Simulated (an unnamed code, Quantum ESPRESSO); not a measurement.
An unnamed-code input for a self-consistent single point of CaCu₂P₂ (I4/mmm, 5 atoms in the cell) (DFT, PBEsol, plane waves, PAW files made with PBE):

Unnamed-code input:
```yaml
crystal:
  lattice:
    - [-2.003245, 2.003245, 4.836495]
    - [2.003245, -2.003245, 4.836495]
    - [2.003245, 2.003245, -4.836495]
  atoms:
    - { symbol: Ca, position: [0.000000, 0.000000, 0.000000] }
    - { symbol: Cu, position: [0.750000, 0.250000, 0.500000] }
    - { symbol: Cu, position: [0.250000, 0.750000, 0.500000] }
    - { symbol: P, position: [0.618780, 0.618780, 0.000000] }
    - { symbol: P, position: [0.381220, 0.381220, 0.000000] }
kpoints:
  mp_grid: { grid: [9, 9, 9] }
hamiltonian:
  xc: pbesol
  pseudopotentials: { paw: { folder: ./paw }, kind: paw }
scf:
  occupations: { method: gaussian, width: 0.1 }
output:
  forces: true
  eigenvalues: true
  stress: true
```

### Question
Give the Quantum ESPRESSO input for the same structure, mesh, smearing and functional.

### Answer
One input that does it (others would too):

```fortran
&CONTROL
  calculation = 'scf'
  outdir = './tmp'
  pseudo_dir = './'
  tprnfor = .true.
  tstress = .true.
/
&SYSTEM
  ibrav = 7
  A = 4.0064900000
  C = 9.6729900000
  nat = 5
  ntyp = 3
  ecutwfc = 50
  ecutrho = 300
  occupations = 'smearing'
  smearing = 'gauss'
  degauss = 0.0073499
  input_dft = 'pbesol'
/
&ELECTRONS
  conv_thr = 1.0d-9
  mixing_beta = 0.7
/
ATOMIC_SPECIES
Ca    40.0780  Ca.pbe-spn-kjpaw_psl.1.0.0.UPF
Cu    63.5460  Cu.pbe-dn-kjpaw_psl.1.0.0.UPF
P     30.9738  P.pbe-n-kjpaw_psl.1.0.0.UPF
ATOMIC_POSITIONS {crystal}
Ca    0.0000000000    0.0000000000    0.0000000000
Cu   -0.5000000000    0.2500000000    0.7500000000
Cu   -0.5000000000    0.7500000000    0.2500000000
P     0.0000000000    0.6187800000    0.6187800000
P     0.0000000000    0.3812200000    0.3812200000
K_POINTS {automatic}
9 9 9  0 0 0
```

Basis, cutoffs, solver keys and any potentials are the target program's own. This input uses DFT, PBEsol, plane waves, PSlibrary PAW (PBE) pseudopotentials.

The starting cell comes from a database of computed structures (which also holds hypothetical and non-ambient phases and stackings), without a prior relaxation at this level.
